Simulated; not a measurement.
The reference is Be in the hcp (Mg type) structure (space group P6_3/mmc, No. 194).

```
CELL_PARAMETERS angstrom
      2.26449     0.00000     0.00000
     -1.13225     1.96111     0.00000
      0.00000     0.00000     3.56090
ATOMIC_POSITIONS crystal
  Be 0.33333 0.66667 0.75000
  Be 0.66667 0.33333 0.25000
```

Computed with PBE, PAW, 420 eV (without spin-orbit coupling), earlier PAW set.

Before the change:

```
Item              Result
---------------  -------
Band gap            zero
Volume per atom  7.91 Å³
c/a ratio          1.572
```

One thing is altered: full substitution Be → Mg, then cell and atoms are relaxed.

Q: How does this affect the band gap?

A: The band gap stays zero.

Q: Estimate the effect on the volume per atom.

A: The volume per atom goes up by 15.05 Å³ to 22.96 Å³.

Q: What happens to the c/a ratio?

A: The c/a ratio goes up by 0.067, from 1.572 to 1.639.

Stability against distortions was not tested.
